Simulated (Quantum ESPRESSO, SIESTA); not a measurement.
# Equation of state of wurtzite BN (space group 186): energy against volume (SIESTA, PBE)

```yaml
crystal:
  lattice:
    - [2.50466, 0.00000, 0.00000]
    - [-1.25233, 2.16910, 0.00000]
    - [0.00000, 0.00000, 4.14496]
  atoms:
    - { symbol: B, position: [0.33333, 0.66667, 0.00000] }
    - { symbol: B, position: [0.66667, 0.33333, 0.50000] }
    - { symbol: N, position: [0.33333, 0.66667, 0.37500] }
    - { symbol: N, position: [0.66667, 0.33333, 0.87500] }
```

Computed with GGA PBE, numerical atomic orbitals DZP, PseudoDojo PBE standard norm-conserving potentials (rewritten from UPF to PSML) (SIESTA). Settings: XC.functional = GGA; XC.authors = PBE; potentials = PseudoDojo PBE standard; PAO.BasisSize = DZP; PAO.EnergyShift = 0.01 Ry; MeshCutoff = 455 Ry; kgrid.MonkhorstPack = 15 15 8; OccupationFunction = FD; ElectronicTemperature = 116.05 K; MaxSCFIterations = 150; SCF.Mixer.Method = Broyden; SCF.Mixer.Weight = 0.25; SCF.Mixer.History = 6; SCF.DM.Tolerance = 1.0E-05. The cell above is the first row's. The rows scale it uniformly. In all rows fractional positions and the k mesh are held. E is the free energy at the stated smearing, counted from the lowest row.

```csv
V (Å^3/atom),E (meV/atom)
5.630,26.64
5.752,11.05
5.875,2.39
5.997,0.00
6.119,3.34
6.242,11.95
6.364,25.25
6.486,42.72
6.609,?
```

Fit E of the 8 rows that show it with the third-order Birch-Murnaghan form, a cubic in V^(-2/3). With u = V^(-2/3) - 0.301, the rows have u = 0.014981, 0.010497, 0.006134, 0.001954, -0.002086, -0.006026, -0.009808, -0.013471. Least squares gives E = 0.938 - 805.29·u + 169467·u² - 80075·u³. Residuals (row less fit): 0.002, -0.015, 0.034, -0.011, -0.016, -0.012, 0.036, -0.015; standard error 0.029 (degrees of freedom: 4). Its minimum lies at u = 0.002380, so V0 = (0.303380)^(-3/2) = 5.984. There d²E/du² = 337800 and d³E/du³ = -480400, so B0 = (4/9) × 5.984^(-7/3) × 337800 × 0.160218 = 370 GPa (the last factor turns the table's units into GPa), and B0' = 4 + (2/3) × 0.303380 × (-480400)/337800 = 3.7. The program's pressures in the fitted runs (not shown) pass through zero at V = 5.98, 0.00 % from this V0.

### Question
Predict the withheld E at V = 6.609 from the fit, and compare with the calculation.

### Answer
u = -0.017049, so E = 0.938 - 805.29 × (-0.017049) + 169467 × (-0.017049)² - 80075 × (-0.017049)³ = 64.323 meV/atom. The calculation gives 64.01 meV/atom, 0.313 meV/atom below the prediction (0.5 % of the range of E in the table). The row lies outside the fitted rows, so this is an extrapolation. From the scatter of the fitted rows alone, a prediction at this place has a standard error of 0.071 meV/atom, so the miss is 4.4 times that.

Carrying the step between the two nearest rows on in a straight line would have given 60.33, off by 3.68; series whose last step already gives the withheld value aren't shown. The scan was laid around a cell of about the measured size, scaled by a guess for this functional; axis ratios and inner coordinates come from that cell. This is a metastable polymorph. The runs keep the symmetry of the cell, so they don't test it for distortions. A plane-wave scan with the same functional (Quantum ESPRESSO, GBRV) gives V0 = 5.97 Å^3/atom and B0 = 372 GPa; a Birch-Murnaghan fit to all rows here lies 0.3 % from it in V0 and 0 % in B0; the two differ in basis, and may differ in potentials and mesh. Values carry the incompleteness of an atom-centred basis. The shape of the cell and the inner coordinates aren't relaxed, so V0 and B0 belong to this uniform scaling; a relaxed crystal lies no higher in energy and is usually softer (forces reach 0.12 eV/Å in these rows). Cutoffs and mesh are single choices, not tested for convergence of this quantity. Series with a scatter that would blur these digits, or in which a gap closes, are not shown. Nor are scans whose minimum lies at an end fitted in this form.

Terms beyond the fitted order, or numerical noise in single rows, can give a miss of this size; the table doesn't tell which.
